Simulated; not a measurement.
Model: beta-cristobalite SiO2(100) with geminal silanols, 2x2 cell, lowest Si atoms H-capped and held; cell 10.3 x 10.3 Å; in-plane lattice constant set by hand; about 5 Å thick over the host's atoms, 20 atoms held. These are PBE-D3(BJ) (plane waves to 420 eV, PAW) values and carry that method's errors. k mesh 1 x 1 x 1. The slab states were run without spin polarisation. No Hubbard U. Slab thickness, cell and mesh are as stated and are not converged limits. No zero-point or entropy terms are included. Each state was relaxed from one prepared geometry.

One H2O a cell is brought to the surface left by an earlier step (TDMAT exchanges a ligand with a surface O-H group and HNMe2 forms), after HNMe2 has left. Relaxed result near the molecule:

| atom | x (Å) | y (Å) | z (Å) |
|---|---|---|---|
| Si(1) | 0.246 | 5.453 | 5.764 |
| O(36) | 1.378 | 10.274 | 6.755 |
| H(37) | 1.505 | 10.907 | 7.480 |
| H(39) | 9.081 | 10.550 | 7.509 |
| O(40) | 1.582 | 4.942 | 6.526 |
| H(41) | 2.465 | 5.373 | 6.460 |
| O(42) | -0.901 | 5.805 | 6.871 |
| H(43) | 8.486 | 5.640 | 6.624 |
| O(44) | 4.009 | 0.666 | 6.743 |
| H(45) | 3.159 | 10.582 | 6.480 |
| O(46) | 6.554 | 10.318 | 6.676 |
| H(47) | 7.423 | 10.698 | 6.427 |
| O(48) | 6.766 | 5.087 | 6.419 |
| H(49) | 6.783 | 4.161 | 6.708 |
| O(50) | 4.174 | 5.857 | 6.818 |
| Ti(a0) | 4.195 | 6.170 | 8.727 |
| N(a1) | 4.851 | 4.578 | 9.521 |
| C(a2) | 4.218 | 3.349 | 9.068 |
| H(a3) | 3.395 | 3.562 | 8.368 |
| H(a4) | 4.930 | 2.686 | 8.544 |
| H(a5) | 3.798 | 2.777 | 9.915 |
| C(a6) | 5.973 | 4.352 | 10.406 |
| H(a7) | 6.423 | 5.306 | 10.707 |
| H(a8) | 5.657 | 3.818 | 11.321 |
| H(a9) | 6.756 | 3.736 | 9.922 |
| N(a10) | 2.409 | 6.457 | 9.324 |
| C(a11) | 1.820 | 7.633 | 8.691 |
| H(a12) | 1.427 | 8.337 | 9.447 |
| H(a13) | 2.571 | 8.180 | 8.098 |
| H(a14) | 0.997 | 7.357 | 8.014 |
| C(a15) | 1.418 | 5.562 | 9.902 |
| H(a16) | 0.841 | 6.071 | 10.694 |
| H(a17) | 0.714 | 5.214 | 9.128 |
| H(a18) | 1.915 | 4.696 | 10.354 |
| N(a28) | 5.288 | 7.636 | 9.227 |
| C(a29) | 4.981 | 8.946 | 9.771 |
| H(a30) | 5.598 | 9.149 | 10.667 |
| H(a31) | 5.186 | 9.742 | 9.035 |
| H(a32) | 3.930 | 9.008 | 10.075 |
| C(a33) | 6.689 | 7.508 | 8.840 |
| H(a34) | 6.962 | 8.258 | 8.079 |
| H(a35) | 7.353 | 7.639 | 9.715 |
| H(a36) | 6.895 | 6.513 | 8.421 |
| O(b0) | 2.811 | 7.539 | 12.072 |
| H(b1) | 3.713 | 7.524 | 12.425 |
| H(b2) | 2.900 | 7.145 | 11.175 |

What is the adsorption energy against the free H2O and the slab before, and how much of it is dispersion?

-0.28 eV (negative: bound); the D3 term gives -0.12 eV of it. Its closest contacts to the rest of the cell: H(b2)...N(a10) 2.03 Å, H(b2)...H(a16) 2.37 Å, H(b2)...H(a32) 2.40 Å.

Here TDMAT is Ti(NMe2)4; HNMe2 is dimethylamine. The cristobalite slab is an idealised model of a hydroxylated silica surface, not a relaxed bulk phase.
